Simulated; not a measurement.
Starting geometry of a relaxation of a model of amorphous Al48O36N24, as a machine-learned potential (CHGNet) and a short ab initio anneal left it, thermal displacements included (the thermostat lags, so the frame can be far hotter than the set 300 K). It is a model cell: composition and starting density were chosen by hand, and all elements were melted together.

```xyz
108
Lattice="10.5068 0.0000 0.0000 0.0000 10.5068 0.0000 0.0000 0.0000 10.5068" Properties=species:S:1:pos:R:3 pbc="T T T"
Al     0.0045     6.1198     7.6945
Al     8.2692     1.0625     2.7262
Al     5.8884     5.9286     8.2418
Al     3.0953     9.9449     3.7838
Al     3.5645     7.7492     8.5095
Al     3.3625     2.0160    10.3548
Al     7.9798     0.9072     8.7818
Al     3.0349     4.7427     8.0892
Al     6.3385     2.6122     0.2928
Al     7.0093     5.7802     1.1217
Al     2.3904     6.9071     5.3002
Al     5.0882     7.9805     5.9175
Al    10.2430     9.1337     2.7150
Al     4.4445     2.3389     3.4198
Al     0.9548     3.6063     9.2543
Al     9.9255     6.7450     4.8234
Al    10.1139     9.0277     8.1989
Al    10.3939     0.0805     0.5276
Al     4.5827     5.7686     3.2827
Al     7.6236     9.8255     0.9277
Al     9.6504     3.4758     4.2957
Al     8.1032     4.7104     6.3045
Al     6.3970     8.7808     8.9765
Al     4.4955     5.7004     0.4927
Al     1.8115     0.7213     8.1197
Al     8.4838     4.2293     9.3425
Al     7.1870     1.8785     5.6705
Al     6.9172     3.6394     3.2064
Al     3.9701     1.0106     5.9712
Al     5.1477     3.9437     5.6940
Al     9.6155     6.1801     2.4081
Al     1.0440     9.2995     5.7931
Al     8.6450     7.0217     9.9019
Al     8.7987     9.9240     5.2805
Al     2.6990     9.5091     0.2424
Al     2.1840     3.7241     5.4946
Al     5.0486     8.4561     1.2587
Al     7.2489     7.7478     3.1740
Al     6.0115    10.0513     4.2733
Al    10.0307     2.6901     7.0668
Al     1.8392     1.9703     1.9784
Al     1.8394     5.2081     2.4239
Al     0.9081     7.5855    10.4737
Al     7.5857     7.6901     6.3652
Al    10.1041     3.4220     1.2932
Al     2.3133     7.6308     2.3090
Al     4.9037     0.3942     8.7998
Al     1.0893     1.4673     4.6415
O      2.3491     8.0467     9.6917
O      4.2618     6.7645     4.7208
O      7.7150     8.5035    10.1365
O      3.5852     2.1656     1.5962
O      6.5206     0.0180     7.9868
O      5.0276     1.8157     9.9445
O     10.0430     5.2963     4.0098
O      7.4828     2.8347     9.4117
O      1.1014     9.7770     7.5168
O      6.8421     2.1025     2.0818
O      0.3151     1.8406     0.7869
O      1.7429     0.5945     3.0079
O      5.7545     6.9299     0.3210
O      8.4806     6.6740     1.1398
O      8.5136     1.4869     6.9928
O      3.5650     8.8180     1.7563
O      0.8483     2.2483     8.1309
O      2.4537     0.3051     5.4496
O      1.4504     3.6042     2.1779
O      4.6520     0.5454     3.4221
O      2.6413     2.6555     4.1649
O      1.2690     4.9096     8.1292
O      2.1322     5.2806     4.5148
O      6.1456     6.4747     2.6524
O      7.2214     0.7138    10.4181
O      8.1911     4.4695     1.9671
O      9.6878    10.4542     9.1716
O      3.5715     0.8947     7.7146
O      3.2175     7.6624     6.8174
O      7.3910     5.6915     9.2825
O      6.3320     4.8206     6.9254
O      9.6733     2.3702     2.9010
O      2.5865     3.6916     9.9619
O      8.4578     6.3448     5.7903
O      4.9327     9.7926     5.7086
O      5.8067     4.4150     0.6072
N      0.6234     7.3918     6.2193
N      0.9770     9.0219     1.0988
N      0.0255    10.4418     4.7836
N      5.1761     4.0073     3.3622
N      0.3982     2.8623     5.5632
N      6.0275     7.5340     7.5493
N      4.0827     5.9767     8.8743
N      9.4424     4.3522     7.5833
N      6.8312     8.4079     4.8610
N      2.3358     8.3590     4.0443
N      7.6290     0.5250     4.5197
N     10.0603     4.3106    10.3470
N      5.3636     2.1120     5.5984
N      3.4223     6.0872     1.9043
N      6.4069     9.3110     2.3819
N      2.2903     0.5829     9.9645
N      4.6827     9.1861     9.7354
N      8.9135     8.8755     6.8213
N      7.9804     3.4769     4.9164
N      0.8699     6.5043     1.6387
N     10.2688     7.3346     9.1248
N      9.3095     7.7586     3.4261
N      9.0706    10.2375     1.8465
N      3.6600     4.3622     6.5683
```

Calculation: PBE, scalar-relativistic without spin-orbit coupling (plane waves to 420 eV, PAW). Sampling: the zone centre alone; Fermi-Dirac width 0.02 eV; no spin polarisation. The cell may change its volume, not its shape.

Cut-offs for bonds: Al-Al 2.66 Å, Al-O 2.34 Å, Al-N 2.34 Å, O-O 1.58 Å, O-N 1.64 Å, N-N 1.70 Å. Two cations that share two anions don't count as bonded, nor two that share one unless they lie closer than Al-Al 2.59 Å.

### Question
What does the relaxation do?

### Answer
The energy falls by 156 meV/atom in 11 steps, and the largest force component goes from 6.27 to 0.027 eV/Å. The run converged. The volume changes by +1.4 %, to 1176.6 Å³ (the energy change holds a step of up to some meV/atom where a fresh plane-wave basis is taken at the new cell). Stress components of up to 1.6 GPa stay. Mean coordination at one set of cut-offs (metal atoms count anions alone where O, N, F or Cl are present): Al 4.19 to 4.29, O 3.06 to 3.17, N 3.79 to 3.83.

### Question
How do the atoms move (Å, apart from the cell's own change and a common shift)?

### Answer

| atom | dx | dy | dz |
|---|---|---|---|
| O72 | 0.45 | -0.45 | 0.30 |
| Al34 | 0.04 | 0.47 | 0.39 |
| N88 | 0.01 | -0.07 | 0.50 |
| N102 | -0.30 | 0.32 | 0.19 |
| O83 | -0.25 | -0.12 | -0.37 |
| O67 | -0.43 | 0.13 | 0.08 |
| Al23 | 0.01 | 0.20 | -0.36 |
| Al47 | -0.25 | -0.03 | 0.30 |
| N108 | -0.32 | -0.19 | -0.05 |
| Al29 | 0.22 | -0.29 | 0.09 |
| Al37 | 0.13 | 0.01 | -0.35 |
| N100 | 0.37 | -0.03 | 0.00 |
| O70 | 0.12 | 0.27 | 0.21 |
| O81 | 0.10 | -0.14 | -0.31 |
| O52 | -0.15 | 0.30 | 0.09 |
| O53 | -0.16 | 0.19 | 0.24 |
| Al48 | 0.01 | -0.32 | -0.01 |
| N99 | 0.03 | -0.24 | -0.21 |
| Al13 | -0.03 | 0.21 | 0.22 |
| O75 | -0.15 | 0.18 | 0.19 |
| O51 | -0.10 | 0.19 | -0.22 |
| N87 | -0.10 | -0.28 | -0.03 |
| N91 | 0.22 | -0.13 | 0.16 |
| Al39 | 0.04 | -0.11 | -0.27 |
| N85 | 0.12 | -0.24 | -0.13 |
| O61 | 0.03 | -0.10 | 0.27 |
| Al36 | -0.05 | 0.06 | -0.28 |
| N97 | 0.04 | -0.08 | 0.27 |
| Al28 | 0.08 | 0.26 | 0.03 |
| Al41 | -0.07 | 0.13 | 0.23 |
| Al26 | 0.13 | -0.02 | -0.23 |
| N86 | -0.22 | 0.13 | -0.09 |
| Al17 | -0.18 | 0.19 | 0.04 |
| Al32 | 0.13 | -0.22 | -0.05 |
| Al19 | 0.21 | -0.09 | 0.12 |
| Al30 | -0.16 | -0.15 | 0.13 |
| Al44 | 0.00 | 0.24 | -0.08 |
| O58 | 0.04 | 0.22 | 0.11 |
| Al33 | -0.18 | 0.13 | -0.11 |
| O71 | -0.02 | 0.04 | -0.24 |
| N98 | 0.16 | -0.17 | 0.08 |
| N93 | -0.20 | -0.12 | -0.06 |
| Al5 | 0.16 | -0.08 | 0.15 |
| N89 | 0.07 | -0.06 | -0.21 |
| O59 | 0.22 | -0.03 | 0.05 |
| N105 | -0.18 | 0.10 | -0.11 |
| N101 | 0.11 | -0.16 | -0.13 |
| Al35 | -0.22 | -0.04 | 0.01 |
| Al9 | 0.16 | -0.15 | 0.04 |
| N96 | -0.08 | -0.19 | -0.09 |
| O77 | 0.20 | 0.06 | 0.05 |
| O76 | 0.02 | -0.20 | -0.03 |
| O73 | 0.00 | 0.05 | 0.19 |
| Al24 | 0.06 | -0.16 | -0.10 |
| Al2 | -0.07 | 0.14 | 0.12 |
| O74 | 0.19 | 0.04 | 0.02 |
| Al6 | 0.00 | 0.14 | 0.13 |
| Al11 | 0.17 | -0.08 | 0.02 |
| Al43 | -0.16 | -0.08 | 0.07 |
| N92 | -0.05 | 0.07 | -0.16 |
| O62 | 0.03 | 0.09 | -0.15 |
| Al45 | -0.13 | -0.11 | 0.06 |
| O50 | 0.09 | -0.12 | 0.09 |
| O84 | 0.11 | -0.13 | 0.06 |
| N90 | 0.12 | 0.06 | -0.11 |
| Al7 | -0.10 | 0.10 | 0.10 |
| Al25 | 0.07 | -0.02 | 0.16 |
| Al10 | 0.08 | -0.14 | 0.05 |
| O69 | 0.03 | -0.11 | -0.12 |
| N107 | -0.02 | 0.16 | 0.03 |
| O82 | 0.02 | 0.09 | 0.13 |
| O63 | 0.09 | 0.05 | -0.12 |
| Al22 | -0.13 | 0.06 | -0.06 |
| O64 | -0.04 | 0.02 | -0.14 |
| O56 | 0.10 | -0.05 | -0.09 |
| Al14 | -0.11 | 0.02 | -0.10 |
| Al31 | 0.07 | 0.06 | -0.12 |
| Al8 | 0.07 | -0.05 | 0.12 |
| Al18 | -0.07 | 0.12 | 0.01 |
| O78 | 0.13 | 0.01 | -0.06 |
| O80 | -0.14 | 0.02 | 0.01 |
| Al1 | 0.11 | 0.05 | -0.07 |
| Al21 | 0.05 | 0.10 | -0.08 |
| O55 | -0.05 | -0.01 | -0.12 |
| O57 | -0.12 | 0.05 | -0.01 |
| Al38 | 0.10 | 0.00 | 0.07 |
| Al40 | 0.03 | 0.02 | -0.12 |
| O79 | -0.06 | -0.06 | -0.09 |
| O49 | -0.04 | -0.10 | 0.04 |
| Al27 | -0.02 | 0.08 | -0.08 |
| Al42 | 0.10 | -0.03 | 0.05 |
| N94 | -0.10 | 0.01 | 0.04 |
| O68 | -0.09 | 0.00 | -0.07 |
| Al3 | 0.09 | -0.01 | -0.05 |
| O60 | -0.06 | -0.08 | -0.03 |
| N103 | -0.04 | 0.08 | -0.06 |
| N95 | -0.07 | 0.02 | -0.07 |
| O54 | -0.02 | 0.08 | 0.05 |
| Al12 | -0.06 | -0.03 | -0.07 |
| Al4 | 0.00 | 0.09 | 0.02 |
| Al15 | -0.04 | 0.06 | 0.04 |
| Al46 | 0.06 | 0.00 | 0.05 |
| N104 | 0.06 | 0.00 | -0.01 |
| Al16 | -0.02 | 0.05 | 0.04 |
| O65 | -0.04 | -0.04 | 0.02 |
| N106 | -0.04 | -0.01 | -0.04 |
| Al20 | -0.01 | -0.05 | 0.00 |
| O66 | 0.01 | -0.03 | -0.02 |
